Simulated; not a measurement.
This concerns the formation energy of Li3Al13O (R3) from the elements. Reaction: 3 Li (bcc) + 13 Al (fcc) + 1/2 O2 (gas) → Li3Al13O (R3). A negative value means that the right-hand side lies lower. The value is per atom of the solid.

Li3Al13O (R3), 17 atoms in the cell; this is a structure built by hand that this text hasn't matched to a measured one, k-point mesh 6×6×6 on the run's own vectors.
```yaml
crystal:
  lattice:
    - [4.90409, 2.83138, 3.17395]
    - [-4.90409, 2.83138, 3.17395]
    - [0.00000, -5.66275, 3.17395]
  atoms:
    - { symbol: Al, position: [0.98722, 0.98722, 0.98722] }
    - { symbol: Al, position: [0.04452, 0.36012, 0.29272] }
    - { symbol: Al, position: [0.04356, 0.22856, 0.65905] }
    - { symbol: Al, position: [0.94817, 0.76869, 0.31716] }
    - { symbol: Al, position: [0.94242, 0.61907, 0.68638] }
    - { symbol: Al, position: [0.36012, 0.29272, 0.04452] }
    - { symbol: Al, position: [0.22856, 0.65905, 0.04356] }
    - { symbol: Al, position: [0.76869, 0.31716, 0.94817] }
    - { symbol: Al, position: [0.61907, 0.68638, 0.94242] }
    - { symbol: Al, position: [0.29272, 0.04452, 0.36012] }
    - { symbol: Al, position: [0.65905, 0.04356, 0.22856] }
    - { symbol: Al, position: [0.31716, 0.94817, 0.76869] }
    - { symbol: Al, position: [0.68638, 0.94242, 0.61907] }
    - { symbol: O, position: [0.62583, 0.62583, 0.62583] }
    - { symbol: Li, position: [0.65349, 0.46781, 0.35522] }
    - { symbol: Li, position: [0.35522, 0.65349, 0.46781] }
    - { symbol: Li, position: [0.46781, 0.35522, 0.65349] }
```

Li (bcc, Im-3m), 1 atom in the cell, k-point mesh 24×24×24 on the run's own vectors. Conventional cell: a = b = c = 3.322 Å, α = β = γ = 90.00°.

Al (fcc, Fm-3m), 1 atom in the cell, k-point mesh 26×26×26 on the run's own vectors. Conventional cell: a = b = c = 3.983 Å, α = β = γ = 90.00°.

An isolated O2 molecule (triplet) in a box of 11 × 11 × 13 Å.

Plane-wave PAW calculations with the program, its default PAW set, cutoff 420 eV, 500 eV for r2SCAN. The structures are at rest with PBE+D3(BJ); other levels are single points on them. Neutral cells; Fermi-Dirac smearing of at most 0.10 eV in the solids, energies taken to zero width. The lattices are those relaxed with PBE+D3(BJ), so at other levels the solids can be strained, which adds to the spread. Larger cells are relaxed on a coarser mesh till forces fall under 0.03 eV/Å, which some starts already meet. A dispersion term (D3(BJ), or D4 for r2SCAN) was computed beside these levels and is taken off wherever the name lacks it. Nuclei at rest; no vibrational terms. No structure search was made; lower ones may exist.

**Question.** Give the value at the level PBE.

**Answer.** -0.15 eV/atom, for 3 Li (bcc) + 13 Al (fcc) + 1/2 O2 (gas) → Li3Al13O (R3).

**Question.** What do the other levels give, and how wide is the spread?

**Answer.** 
```
Level      value (eV/atom)  less PBE
---------  ---------------  --------
r2SCAN               -0.14      0.01
r2SCAN+D4            -0.13      0.02
```

The levels shown span only 0.02 eV/atom, too little to tell them apart.
